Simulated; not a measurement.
System: BaMg2P2 (P-3m1, No. 164, 5 atoms in the cell; start mp-8278). Method: LDA (PAW).

Run with plane-wave cutoff 520 eV, 12×12×6 k mesh (along the axes of the cell as run), Fermi–Dirac smearing 0.01 eV, scalar-relativistic PAW data made under PBE.

Cell (relaxed with PBEsol):

```yaml
crystal:
  lattice:
    - [4.34227, 0.00000, 0.00000]
    - [-2.17114, 3.76052, 0.00000]
    - [0.00000, 0.00000, 7.50119]
  atoms:
    - { symbol: Ba, position: [0.00000, 0.00000, 0.00000] }
    - { symbol: Mg, position: [0.66667, 0.33333, 0.37600] }
    - { symbol: Mg, position: [0.33333, 0.66667, 0.62400] }
    - { symbol: P, position: [0.66667, 0.33333, 0.72647] }
    - { symbol: P, position: [0.33333, 0.66667, 0.27353] }
```

What does this level give for the band gap, smallest direct gap on the k points sampled and Γ–Γ gap?


- band gap = 1.08 eV
- smallest direct gap on the k points sampled = 1.68 eV
- Γ–Γ gap = 1.90 eV

Note: cell and atoms aren't relaxed at this level (largest force component 0.05 eV/Å, pressure -1.6 GPa).

Spin–orbit coupling is not included.

Static lattice: no zero-point or thermal effects.

A start named mp-… is a Materials Project structure, which need not be a measured phase.
